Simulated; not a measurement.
## CsPbBr3: response to strain

The reference is CsPbBr$_{3}$ in the cubic perovskite structure (space group Pm-3m, No. 221; a = 6.003 Å).

Strains are applied to the cell and any free atomic positions relax.

All numbers come from PBE, no SOC.

```json
[
 {"isotropic strain (%)": "-3", "pressure (GPa)": "2.1"},
 {"isotropic strain (%)": "-2.4", "pressure (GPa)": "1.6"},
 {"isotropic strain (%)": "-1.8", "pressure (GPa)": "1.1"},
 {"isotropic strain (%)": "-1.2", "pressure (GPa)": "?"},
 {"isotropic strain (%)": "-0.6", "pressure (GPa)": "0.3"},
 {"isotropic strain (%)": "0", "pressure (GPa)": "0.0"}
]
```

Question: Fit P = P₀ − Bδ + Cδ² with δ = (1 + ε)³ − 1 to the rows shown and predict the withheld row.

Answer: Least squares on the printed values gives P₀ = 0.0 GPa, B = 15.9 GPa, C = 95.2 GPa (largest residual 0.0 GPa); this predicts 0.7 GPa, and the run gives 0.7 GPa, in agreement.

No phonon test of stability was made. Many cubic perovskites are stable only at high temperature; tilts and polar distortions were not tested. This is not the structure that CsPbBr3 has at room temperature and ambient pressure.
